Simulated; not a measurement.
Input:

End structure of the (11-20) surface of hexagonal La2O3 in its 1x1 cell (cut with top plane 2 La + 3 O, bottom plane 2 La + 3 O), outermost plane spacing 1.97 Å in the ideal cut (in the relaxation like top atoms buckled by 0.5 Å):

```xyz
35
Lattice="6.1875 0.0000 0.0000 0.0000 6.8254 0.0000 0.0000 0.0000 28.0000" Properties=species:S:1:pos:R:3 pbc="T T T"
La     1.6208     5.6854     8.1793
La     4.5667     1.1400     8.1793
O      0.0000     3.4127     8.5228
O      2.2618     1.0844     8.0248
O      3.9257     5.7411     8.0248
La     1.4879     2.2641     9.9493
La     4.6996     4.5613     9.9493
O      0.0000     0.0000     9.7804
O      2.2354     4.6076    10.0421
O      3.9521     2.2178    10.0421
La     1.5765     5.6694    12.0596
La     4.6110     1.1560    12.0596
O      0.0000     3.4127    12.1081
O      2.1537     1.1069    12.0211
O      4.0338     5.7185    12.0211
La     1.4887     2.2669    14.0000
La     4.6988     4.5585    14.0000
O      0.0000     0.0000    14.0000
O      2.2336     4.5647    14.0000
O      3.9539     2.2607    14.0000
La     1.5765     5.6694    15.9404
La     4.6110     1.1560    15.9404
O      0.0000     3.4127    15.8919
O      2.1537     1.1069    15.9789
O      4.0338     5.7185    15.9789
La     1.4879     2.2641    18.0507
La     4.6996     4.5613    18.0507
O      0.0000     0.0000    18.2196
O      2.2354     4.6076    17.9579
O      3.9521     2.2178    17.9579
La     1.6208     5.6854    19.8207
La     4.5667     1.1400    19.8207
O      0.0000     3.4127    19.4772
O      2.2618     1.0844    19.9752
O      3.9257     5.7411    19.9752
```

Slab: 35 atoms, La14O21, 11.8 Å thick at the start; k 4x4x1, smearing 0.025 eV, dipole-corrected; all atoms relaxed; start symmetry kept, larger cells not searched; no spin, no spin-orbit, no U.

Problem. What is the computed ionisation potential (bulk valence edge below the top vacuum level) (PBE)?

Solution. 4.29 eV

Problem. What is the computed gap of the slab on its k-mesh (PBE)?

Solution. 2.74 eV

Problem. What is the computed highest filled level below the top vacuum level (PBE)?

Solution. 3.96 eV

Problem. Predict the electron affinity (the ionisation potential less the bulk band gap) from PBE.

Solution. 0.46 eV
